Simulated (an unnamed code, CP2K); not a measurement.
An unnamed-code input for a self-consistent single point of LaF₃ (P1, 8 atoms in the cell) (DFT, LDA (PW92), plane waves, PAW files made with PBE):

Unnamed-code input:
```yaml
# LaF3
crystal:
  lattice:
    - [4.149860, 0.000000, 0.000000]
    - [-2.074930, 3.593884, 0.000000]
    - [0.000000, 0.000000, 7.326500]
  atoms:
    - { symbol: La, position_ang: [2.055922, 1.146618, 5.546710] }
    - { symbol: La, position_ang: [0.020515, 2.377401, 1.878661] }
    - { symbol: F, position_ang: [0.036270, 2.547719, 6.746351] }
    - { symbol: F, position_ang: [2.034826, 1.073091, 0.537450] }
    - { symbol: F, position_ang: [2.090832, 1.189770, 3.009265] }
    - { symbol: F, position_ang: [-0.011273, 2.481228, 4.270675] }
    - { symbol: F, position_ang: [-0.000189, 0.015515, 1.859444] }
    - { symbol: F, position_ang: [-0.002112, -0.049689, 5.457451] }
kpoints:
  mp_grid: { grid: [4, 4, 2] }
hamiltonian:
  xc: lda
  pseudopotentials: { paw: { folder: ./paw }, kind: paw }
scf:
  occupations: { method: fixed }
output:
  forces: true
  eigenvalues: true
  stress: true
```

### Question
Give the CP2K input for the same structure, mesh, smearing and functional.

### Answer
One input that does it (others would too):

```
&GLOBAL
  PROJECT run
  RUN_TYPE ENERGY_FORCE
  PRINT_LEVEL LOW
&END GLOBAL
&FORCE_EVAL
  METHOD Quickstep
  STRESS_TENSOR ANALYTICAL
  &DFT
    BASIS_SET_FILE_NAME BASIS_MOLOPT
    BASIS_SET_FILE_NAME BASIS_MOLOPT_UCL
    POTENTIAL_FILE_NAME GTH_POTENTIALS
    &QS
      METHOD GPW
      EPS_DEFAULT 1E-11
    &END QS
    &MGRID
      CUTOFF 550
      REL_CUTOFF 50
      NGRIDS 5
    &END MGRID
    &SCF
      SCF_GUESS ATOMIC
      EPS_SCF 1E-6
      MAX_SCF 100
      ADDED_MOS 11
      &DIAGONALIZATION
        ALGORITHM STANDARD
      &END DIAGONALIZATION
      &MIXING
        METHOD BROYDEN_MIXING
        ALPHA 0.3
        NBUFFER 12
        BETA 1.5
      &END MIXING
    &END SCF
    &KPOINTS
      SCHEME MONKHORST-PACK 4 4 2
      GAMMA_CENTERED T
    &END KPOINTS
    &XC
      &XC_FUNCTIONAL PADE
      &END XC_FUNCTIONAL
    &END XC
    &PRINT
      &MO
        EIGENVALUES T
        OCCUPATION_NUMBERS T
        NDIGITS 8
        FILENAME mo
        &EACH
          QS_SCF 0
        &END EACH
        ADD_LAST NUMERIC
      &END MO
      &MULLIKEN OFF
      &END MULLIKEN
    &END PRINT
  &END DFT
  &SUBSYS
    &CELL
      A 4.14986000 0.00000000 0.00000000
      B -2.07493000 3.59388400 0.00000000
      C 0.00000000 0.00000000 7.32650000
      PERIODIC XYZ
    &END CELL
    &COORD
      SCALED
      La       0.65494300     0.31904700     0.75707500
      La       0.33570000     0.66151300     0.25642000
      F        0.36319200     0.70890400     0.92081500
      F        0.63963000     0.29858800     0.07335700
      F        0.66935900     0.33105400     0.41073700
      F        0.34248500     0.69040300     0.58290800
      F        0.00211300     0.00431700     0.25379700
      F       -0.00742200    -0.01382600     0.74489200
    &END COORD
    &KIND La
      BASIS_SET DZVP-MOLOPT-SR-GTH
      POTENTIAL GTH-PADE-q11
    &END KIND
    &KIND F
      BASIS_SET DZVP-MOLOPT-SR-GTH
      POTENTIAL GTH-PADE-q7
    &END KIND
  &END SUBSYS
  &PRINT
    &FORCES ON
    &END FORCES
    &STRESS_TENSOR ON
    &END STRESS_TENSOR
  &END PRINT
&END FORCE_EVAL
```

Basis, cutoffs, solver keys and any potentials are the target program's own. This input uses DFT LDA (Pade form), GPW, DZVP-MOLOPT-SR-GTH basis, GTH-PADE potentials (GTH_POTENTIALS). LDA parametrisations can differ slightly between programs.

The starting cell comes from a database of computed structures (which also holds hypothetical and non-ambient phases and stackings), without a prior relaxation at this level. Its atoms were displaced at random from the sites of space group no. 194.
